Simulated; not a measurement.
**CdCu2GeSe4, response to strain**

Start from CdCu₂GeSe₄ (space group I-42m, No. 121; a = 5.730 Å, c = 11.024 Å).

Strains are applied to the cell and any free atomic positions relax.

Method: Kohn–Sham DFT with the PBEsol functional, run with PAW and 420 eV plane waves, no spin-orbit coupling.

Notes on the quantities. energy relative to the base: free energy F; pressure: mean of the normal stresses, compression positive.

```csv
change,energy relative to the base,pressure,shortest interatomic distance
base,0 meV/atom,0.0 GPa,2.382 Å
isotropic strain −3.00 %,+43 meV/atom,7.6 GPa,2.308 Å
isotropic strain −2.25 %,+23 meV/atom,5.3 GPa,2.326 Å
isotropic strain −1.50 %,+10 meV/atom,3.4 GPa,2.345 Å
isotropic strain −0.75 %,+2.4 meV/atom,1.6 GPa,2.364 Å
```

Stability against distortions was not tested. All final runs are without spin polarisation.
